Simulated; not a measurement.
System: interstitial H in wurtzite AlN (charge state -1). The step: a direct jump of one H atom; the atom moves 2.49 Å along (0.00, 0.00, -0.50) of the unit cell; the moving atom starts with neighbours 3 Al at 1.78; 6 N at 2.29 Å and ends with 3 Al at 1.78; 6 N at 2.29 Å. DFT values are from the program (plane-wave PAW, 420 eV unless said) in a cell of 72 host sites, spin-restricted, static, with no finite-size correction. The charge state is imposed; whether it is stable for some Fermi level was not computed. Sites that were not tried may lie lower. For the PBE band: the saddle point's order was not checked, and it lies on a symmetry element of the cell, where a band can be held.

```json
[
 {"Level": "CHGNet universal potential (has no charge state), its own band", "Forward barrier (eV)": "0.01", "Cost of the band or of the saddle's single point": "-"},
 {"Level": "PBE, the Γ point alone, band relaxed", "Forward barrier (eV)": "1.78", "Cost of the band or of the saddle's single point": "roughly 10 core-minutes"},
 {"Level": "PBE, a 2×2×2 k-point mesh shifted by half a step along c, same geometries", "Forward barrier (eV)": "1.89", "Cost of the band or of the saddle's single point": "about 30 core-seconds (a rough figure)"},
 {"Level": "r2SCAN at 500 eV, the Γ point alone, same geometries", "Forward barrier (eV)": "1.95", "Cost of the band or of the saddle's single point": "very roughly 19 core-seconds"}
]
```

The program is a quantum-chemistry and plane-wave code.
